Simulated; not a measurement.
## MoSi2, pressure series

Base system: MoSi2 (space group I4/mmm, No. 139; a = 3.202 Å, c = 7.819 Å).

Cell and atoms are relaxed at each pressure.

Computed with an electronic-structure code, r2SCAN, PAW, cutoff 500 eV, spin-orbit coupling left out.

```tsv
P (GPa)	V (Å³/atom)
-2.00	13.484
-1.00	13.420
0.30	13.340
0.70	13.316
1.50	13.268
3.00	13.181
5.00	13.070
7.50	12.936
10.00	12.810
```

A third-order Birch–Murnaghan fit to these points gives V₀ = 13.36 Å³/atom, B₀ = 218 GPa and B₀′ = 4.3. At pressure 10 GPa the volume is 95.9 % of V₀.

The mesh was chosen for an insulator and is coarse for the gapless case. Load acts through the strain it causes; cell and atoms are relaxed under it. Stability against distortions was not tested. Competing high-pressure phases were not computed. The final runs are not spin-polarised.
